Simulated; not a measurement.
LaB6 (1 1 0) on rock-salt MgO (1 1 0) (film strained to the substrate, started from cuts of the bulks and a machine-learned relaxation; slabs Mg20O20 and La4B20, which can lie off the formulas)

A periodic stack without vacuum, LaB6 (1 1 0) on rock-salt MgO (1 1 0) (film strained to the substrate, started from cuts of the bulks and a machine-learned relaxation; slabs Mg20O20 and La4B20, which can lie off the formulas): substrate slab Mg20O20, film La4B20, surface cells [[0, 2], [-1, 0]] and [[0, 1], [-1, 0]], film strained by +2.4 and +2.4 %, outermost planes MgO/MgO and BLa/BLa as cut, which need not be the usual terminations and can put a slab off its formula.

The start was prepared with a machine-learned potential, and the result is one local minimum, with the in-plane cell held and forces under 0.04 eV/Å; the film can end far from its bulk form.

Level of theory: PBE (plane waves to 420 eV, PAW). Scalar-relativistic, without spin–orbit coupling; the runs are not spin-polarised; PBE gaps are too small against experiment. Its k-point mesh 5×6×1, Fermi–Dirac width 0.05 eV.

| Property | Result |
|---|---|
| interface area | 25.6 Å² |
| period | 26.17 Å |
| heights between the nearest atoms of the two slabs at the two interfaces | 2.07 and 2.07 Å |
| La–Mg contacts across the interfaces within 1.22 times the sum of covalent radii | 10, mean 3.39 Å |
| La–O contacts across the interfaces within 1.22 times the sum of covalent radii | 4, mean 2.54 Å |
| hole barrier (PBE) | 2.58 eV |
| electron barrier (PBE) | 1.88 eV |

```
CELL_PARAMETERS angstrom
      6.01330     0.00606     0.16404
      0.00070     4.25172    -0.19472
      0.73247    -0.90896    26.27108
ATOMIC_POSITIONS crystal
  Mg 0.42165 0.88914 0.08961
  Mg 0.92065 0.89099 0.09336
  Mg 0.67851 0.36289 0.03687
  Mg 0.19034 0.36299 0.03694
  Mg 0.89265 0.94811 0.20769
  Mg 0.39281 0.94782 0.20717
  Mg 0.15616 0.41947 0.15043
  Mg 0.65727 0.41946 0.15039
  Mg 0.36426 0.00534 0.32237
  Mg 0.86452 0.00540 0.32248
  Mg 0.62840 0.47671 0.26502
  Mg 0.12866 0.47675 0.26510
  Mg 0.83541 0.06264 0.43712
  Mg 0.33646 0.06264 0.43703
  Mg 0.10000 0.53428 0.38033
  Mg 0.60017 0.53400 0.37980
  Mg 0.30185 0.11915 0.55043
  Mg 0.81356 0.11937 0.55071
  Mg 0.57177 0.59116 0.49412
  Mg 0.07048 0.59302 0.49789
  O  0.70023 0.86367 0.03851
  O  0.16772 0.86373 0.03849
  O  0.42146 0.38951 0.09031
  O  0.92097 0.39047 0.09236
  O  0.15817 0.91959 0.15063
  O  0.65510 0.91958 0.15060
  O  0.89276 0.44800 0.20752
  O  0.39281 0.44776 0.20711
  O  0.62844 0.97675 0.26513
  O  0.12857 0.97679 0.26519
  O  0.36433 0.50531 0.32231
  O  0.86444 0.50535 0.32237
  O  0.10003 0.03432 0.38038
  O  0.60005 0.03412 0.37998
  O  0.83755 0.56252 0.43687
  O  0.33447 0.56251 0.43688
  O  0.57130 0.09159 0.49512
  O  0.07073 0.09269 0.49717
  O  0.32456 0.61846 0.54900
  O  0.79202 0.61840 0.54895
  La 0.53587 0.65888 0.62972
  B  0.03308 0.47772 0.63838
  B  0.03305 0.84909 0.63836
  La 0.00754 0.71492 0.74059
  B  0.66624 0.19590 0.70322
  B  0.87242 0.17135 0.65443
  B  0.36787 0.19586 0.70312
  B  0.18580 0.17129 0.65428
  B  0.50837 0.51124 0.73788
  B  0.50836 0.91525 0.73791
  La 0.48154 0.76788 0.84690
  B  0.13903 0.25282 0.81643
  B  0.35018 0.22982 0.77097
  B  0.83914 0.25283 0.81645
  B  0.65005 0.22987 0.77104
  B  0.98109 0.56739 0.84955
  B  0.98107 0.97141 0.84957
  La 0.95430 0.82347 0.95775
  B  0.61739 0.31115 0.93307
  B  0.82341 0.28672 0.88427
  B  0.30407 0.31114 0.93310
  B  0.12180 0.28673 0.88429
  B  0.45683 0.63341 0.94910
  B  0.45689 0.00479 0.94910
```
